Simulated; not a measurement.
Start of a relaxation of (C)7/(BN)7 zinc blende (110) superlattice on BN -3.0%:

```xyz
28
Lattice="2.4862 0.0000 0.0000 0.0000 3.5160 0.0000 0.0000 0.0000 18.0660" Properties=species:S:1:pos:R:3 pbc="T T T"
C      0.0000     0.0000     0.0000
C      1.2431     0.8790     0.0000
C      1.2431     1.7580     1.2724
C      0.0000     2.6370     1.2724
C      0.0000     0.0000     2.5449
C      1.2431     0.8790     2.5449
C      1.2431     1.7580     3.8173
C      0.0000     2.6370     3.8173
C      0.0000     0.0000     5.0897
C      1.2431     0.8790     5.0897
C      1.2431     1.7580     6.3621
C      0.0000     2.6370     6.3621
C      0.0000     0.0000     7.6345
C      1.2431     0.8790     7.6345
B      1.2431     1.7580     8.9250
N      0.0000     2.6370     8.9250
B      0.0000     0.0000    10.2334
N      1.2431     0.8790    10.2334
B      1.2431     1.7580    11.5418
N      0.0000     2.6370    11.5418
B      0.0000     0.0000    12.8503
N      1.2431     0.8790    12.8503
B      1.2431     1.7580    14.1587
N      0.0000     2.6370    14.1587
B      0.0000     0.0000    15.4671
N      1.2431     0.8790    15.4671
B      1.2431     1.7580    16.7756
N      0.0000     2.6370    16.7756
```

Level of theory: PBE (plane waves to 420 eV, PAW). Spin–orbit coupling is left out. Its k-point mesh 10×7×2, Fermi–Dirac width 0.01 eV.

Held fixed: cell quantities a, b, angles; free forces relaxed under 0.02 eV/Å.

Task: What does it relax into, and how much energy is released?

Result: The energy falls by 0.209 eV, and the end has space group Pmm2, which the start had and the run cannot lower.

```xyz
28
Lattice="2.4862 0.0000 0.0000 0.0000 3.5160 0.0000 0.0000 0.0000 17.9301" Properties=species:S:1:pos:R:3 pbc="T T T"
C      0.0000    -0.0299    -0.0025
C      1.2431     0.8388    -0.0010
C      1.2431     1.7036     1.2616
C      0.0000     2.5821     1.2504
C      0.0000    -0.0506     2.5205
C      1.2431     0.8302     2.5254
C      1.2431     1.7047     3.7886
C      0.0000     2.5856     3.7886
C      0.0000    -0.0506     5.0566
C      1.2431     0.8302     5.0517
C      1.2431     1.7036     6.3155
C      0.0000     2.5821     6.3267
C      0.0000    -0.0299     7.5797
C      1.2431     0.8388     7.5781
B      1.2431     1.7760     8.8754
N      0.0000     2.6823     8.8691
B      0.0000     0.0531    10.1680
N      1.2431     0.9357    10.1811
B      1.2431     1.8071    11.4642
N      0.0000     2.6918    11.4591
B      0.0000     0.0512    12.7536
N      1.2431     0.9355    12.7536
B      1.2431     1.8071    14.0431
N      0.0000     2.6918    14.0481
B      0.0000     0.0531    15.3393
N      1.2431     0.9357    15.3261
B      1.2431     1.7760    16.6318
N      0.0000     2.6823    16.6381
```
